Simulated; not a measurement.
## A computed series for CdS: element substitutions

Consider CdS in the wurtzite structure (space group P6_3mc, No. 186; a = 4.1235 Å, c = 6.7111 Å).

Each row replaces one element on all its sites; cell and atoms are relaxed.

Levels (PAW): PBEsol (420 eV, no SOC); r2SCAN (500 eV, spin-orbit coupling left out).

Pressures by level, all at the geometries relaxed with PBEsol:

```
case      PBEsol   r2SCAN
-------  -------  -------
base     0.0 GPa  1.8 GPa
S → Pd   0.0 GPa        ?
Cd → Ag  0.0 GPa        ?
S → Si   0.0 GPa        ?
```

**Question.** Complete the table.

**Answer.** 
- S → Pd, r2SCAN: 1.5 GPa
- Cd → Ag, r2SCAN: 2.7 GPa
- S → Si, r2SCAN: 1.6 GPa

Single points use the geometry relaxed with PBEsol. Their cutoffs differ, which shifts pressures a little. No phonon test of stability was made. As relaxed here, CdPd, AgS and CdSi are hypothetical phases, not in the database extracts checked. The final runs are not spin-polarised. CdPd (to P6_3/mmc) and CdSi (to P6_3/mmc) changed shape or symmetry markedly on relaxing and may have left the parent's structure type.
